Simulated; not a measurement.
K2PtBr6 (Fm-3m, No. 225, 9 atoms in the cell; start COD 5910135)

Calculation: LDA (plane waves, PAW).

Settings: plane-wave cutoff 520 eV, 6×6×6 k mesh, Fermi–Dirac smearing 0.01 eV, scalar-relativistic PAW data made under PBE.

Cell (relaxed at this level):

```yaml
crystal:
  lattice:
    - [0.00000, 4.99082, 4.99082]
    - [4.99082, 0.00000, 4.99082]
    - [4.99082, 4.99082, 0.00000]
  atoms:
    - { symbol: Pt, position: [0.00000, 0.00000, 0.00000] }
    - { symbol: Br, position: [0.75467, 0.75467, 0.24533] }
    - { symbol: Br, position: [0.24533, 0.24533, 0.75467] }
    - { symbol: Br, position: [0.75467, 0.24533, 0.75467] }
    - { symbol: Br, position: [0.24533, 0.75467, 0.24533] }
    - { symbol: Br, position: [0.24533, 0.75467, 0.75467] }
    - { symbol: Br, position: [0.75467, 0.24533, 0.24533] }
    - { symbol: K, position: [0.75000, 0.75000, 0.75000] }
    - { symbol: K, position: [0.25000, 0.25000, 0.25000] }
```

```yaml
band_gap: 0.73 eV (on the SCF k mesh)
"Γ–Γ gap": 2.40 eV
bulk_modulus: 23.2 GPa
```

Note: the relaxation could not lower the start's symmetry, so the cell can be a saddle point above a distorted one; the bulk modulus is −V dP/dV from two relaxed cells at ±2 % in volume.

Spin–orbit coupling is not included; with these elements it can move the gap by several tenths of an eV or more.

The cell relaxation took roughly 2.4 core-minutes, without the two further runs for the bulk modulus.
